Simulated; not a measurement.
The starting structures come from a database of crystals and need not be the phases stable at ambient conditions.

 Where the default PAW files enter, the runs use the earlier of the program's two default sets.

## Evanescent states of Li2ZrN2 (P-3m1, not sure to be the ambient phase, 5 atoms a cell, 10.1 Å³ an atom) along the normal of (001)

These are r2SCAN (plane waves, PAW) values and carry that method's errors.

No gap correction and no spin-orbit coupling.

Energies count from the valence-band top; κ is the least over a 12×12 mesh across the current.

```
E (eV)     κ (1/Å)  where
------  ----------  -----
0.06         0.183      Γ
0.17         0.214      Γ
0.28         0.231      Γ
0.39         0.246      Γ
0.49    (withheld)      Γ
0.60    (withheld)      Γ
0.71    (withheld)      Γ
0.82    (withheld)      Γ
0.94         0.299      Γ
1.04    (withheld)      Γ
1.16    (withheld)      Γ
1.26    (withheld)      Γ
1.38    (withheld)      Γ
1.49    (withheld)      Γ
1.59    (withheld)      Γ
1.71         0.335      Γ
1.81         0.338      Γ
1.93         0.299  off Γ
2.04         0.219  off Γ
```

Fill in the missing entries.


- 0.49, κ (1/Å): 0.259
- 0.60, κ (1/Å): 0.271
- 0.71, κ (1/Å): 0.281
- 0.82, κ (1/Å): 0.291
- 1.04, κ (1/Å): 0.307
- 1.16, κ (1/Å): 0.313
- 1.26, κ (1/Å): 0.319
- 1.38, κ (1/Å): 0.324
- 1.49, κ (1/Å): 0.329
- 1.59, κ (1/Å): 0.332
